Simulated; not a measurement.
P, pressure series

Consider P in the black-P type structure (space group Cmce, No. 64; a = 3.350 Å, b = 9.898 Å, c = 3.827 Å). This base cell was relaxed at zero pressure with the functional named below, which overbinds black P: its c is much shorter than in the real crystal.

Cell and atoms are relaxed at each pressure. Up to 9 GPa the structure stays black-P type; at 18 and 45 GPa it has relaxed into the higher symmetry Fmmm (No. 69), so these rows no longer describe black P.

Computed with Kohn–Sham DFT with the PBEsol-D3(BJ) functional, run with PAW and 420 eV plane waves, no spin-orbit coupling.

Notes on the quantities. enthalpy: H = E + PV relative to the base's energy.

```json
[
 {"case": "base", "enthalpy": "–", "shortest interatomic distance": "2.234 Å"},
 {"case": "P = −2 GPa", "enthalpy": "-0.20 eV/atom", "shortest interatomic distance": "2.229 Å"},
 {"case": "P = −1 GPa", "enthalpy": "-0.10 eV/atom", "shortest interatomic distance": "2.233 Å"},
 {"case": "P = 1.8 GPa", "enthalpy": "+0.17 eV/atom", "shortest interatomic distance": "2.234 Å"},
 {"case": "P = 4.2 GPa", "enthalpy": "+0.40 eV/atom", "shortest interatomic distance": "2.228 Å"},
 {"case": "P = 9 GPa", "enthalpy": "+0.82 eV/atom", "shortest interatomic distance": "2.217 Å"},
 {"case": "P = 18 GPa", "enthalpy": "+1.55 eV/atom", "shortest interatomic distance": "2.220 Å"},
 {"case": "P = 45 GPa", "enthalpy": "+3.49 eV/atom", "shortest interatomic distance": "2.167 Å"},
 {"case": "P = 60 GPa", "enthalpy": "?", "shortest interatomic distance": "?"}
]
```

Problem. Some entries are withheld; estimate them.

Solution. 
- P = 60 GPa, enthalpy: +4.48 eV/atom
- P = 60 GPa, shortest interatomic distance: 2.137 Å

Relaxations can't break the symmetry they start with, and stability was not tested. The cell may lie outside the range where this phase exists.
